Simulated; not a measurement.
**Thickness series in Au**

Take Au in the fcc (Cu type) structure (space group Fm-3m, No. 225; a = 4.157 Å) as the base. Axes: x, y, z lie along the cube axes.

Free-standing slabs (1 atom(s) a layer) normal to [111] with 15 Å of vacuum; in-plane cell held at bulk.

Level of theory: PBE, PAW, 420 eV (without spin-orbit coupling).

Notes on the quantities. layer's space group: with vacuum; excess energy per area of both faces: slab less bulk energy over the cell's area: twice a surface energy; uncertain by up to 0.1 J/m².

```csv
variant,layer's space group,excess energy per area of both faces,thickness between the outermost nuclei,shortest interatomic distance
base,–,–,–,5.555 bohr
1 layer,P6/mmm (No. 191),–,–,5.555 bohr
2 layers,P-3m1 (No. 164),1.40 J/m²,2.47 Å,5.555 bohr
3 layers,P-3m1 (No. 164),1.5 J/m²,4.86 Å,5.555 bohr
4 layers,P-3m1 (No. 164),1.4 J/m²,7.24 Å,5.529 bohr
5 layers,P-3m1 (No. 164),1.5 J/m²,9.61 Å,5.522 bohr
6 layers,P-3m1 (No. 164),1.4 J/m²,12.01 Å,5.532 bohr
7 layers,P-3m1 (No. 164),1.4 J/m²,14.37 Å,5.526 bohr
```

Slab and bulk use different k-meshes, which limits the precision of the excess energy. No phonon test of stability was made.
